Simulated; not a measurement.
## Response to strain in InAgTe2

The parent structure is InAgTe2 in the chalcopyrite structure (space group I-42d, No. 122; a = 6.569 Å, c = 12.999 Å). Axes: x, y, z lie along a, b, c of the conventional cell.

Strains are applied to the cell and any free atomic positions relax.

All numbers come from PBE, without spin-orbit coupling.

Candidates:
(a) uniaxial strain ε_zz = −3.00 %
(b) uniaxial strain ε_zz = −1.50 %
(c) uniaxial strain ε_zz = −2.25 %

Notes on the quantities. energy relative to the base: free energy F.

### Question
Order them by energy relative to the base, lowest first.

### Answer
(b) uniaxial strain ε_zz = −1.50 % (+1.2 meV/atom), (c) uniaxial strain ε_zz = −2.25 % (+2.7 meV/atom), (a) uniaxial strain ε_zz = −3.00 % (+4.9 meV/atom)

No phonon test of stability was made.
